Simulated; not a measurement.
Band offset of GaAs/GaAs0.5P0.5 (110) on GaAs by the potential line-up, from a (110) superlattice of 8 layers of GaAs and 8 of GaAs0.5P0.5 (both in the zinc blende type), in-plane lattice that of GaAs; the cell holds Ga64As48P16 (the alloy is one fixed pattern in a 16-atom cell, repeated, and so ordered). Offsets are the edge of GaAs0.5P0.5 less that of GaAs.

Methods: PBE (plane waves to 420 eV, PAW); HSE06 (plane waves to 420 eV, PAW). Geometries and values that name no level are of the first. No spin–orbit coupling; PBE gaps are too small against experiment. Its k-point mesh 4×3×1, Fermi–Dirac width 0.01 eV. HSE06 ran on meshes of its own (5×4×5, 2×2×4); its edges and gaps are taken over the mesh and over extra points off it, mostly where PBE has its edges.

| quantity (eV) | GaAs | GaAs0.5P0.5 |
|---|---|---|
| valence edge over the bulk's mean potential (HSE06) | 1.198 | 1.981 |
| conduction edge over the same (HSE06) | 2.193 | 3.200 |

In the superlattice the mean electrostatic potential energy in GaAs0.5P0.5 lies -0.794 eV against that in GaAs (PBE).

### Question
Work out the offsets.

### Answer
Valence: 1.981 − (1.198) + (-0.794) = -0.011 eV. Conduction: 3.200 − (2.193) + (-0.794) = +0.213 eV.
